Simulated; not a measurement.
InP: response to strain

Start from InP in the zinc blende structure (space group F-43m, No. 216; a = 5.907 Å). Axes: x, y, z lie along the cube axes.

Strains are applied to the cell along z, with the other cell strains held at zero, and any free atomic positions relax.

Level of theory: r2SCAN (PAW; 500 eV plane waves; no spin-orbit coupling).

Notes on the quantities. energy relative to the base: free energy F.

```json
[
 {"uniaxial strain ε_zz (%)": "-3", "energy relative to the base (meV/atom)": "7.2"},
 {"uniaxial strain ε_zz (%)": "-2.5", "energy relative to the base (meV/atom)": "5.0"},
 {"uniaxial strain ε_zz (%)": "-2", "energy relative to the base (meV/atom)": "3.2"},
 {"uniaxial strain ε_zz (%)": "-1.5", "energy relative to the base (meV/atom)": "1.8"},
 {"uniaxial strain ε_zz (%)": "-1", "energy relative to the base (meV/atom)": "?"},
 {"uniaxial strain ε_zz (%)": "-0.5", "energy relative to the base (meV/atom)": "0.2"},
 {"uniaxial strain ε_zz (%)": "0", "energy relative to the base (meV/atom)": "0.0"}
]
```

Q: Fit ΔE = Aε² + Bε³ (ε in %) to the rows shown and predict the withheld row.

A: Least squares on the printed values gives A = 0.800 meV/atom and B = 0 within the rounding of the rows (largest residual 0.0 meV/atom); this predicts 0.8 meV/atom, and the run gives 0.8 meV/atom, in agreement.

Stability against distortions was not tested.
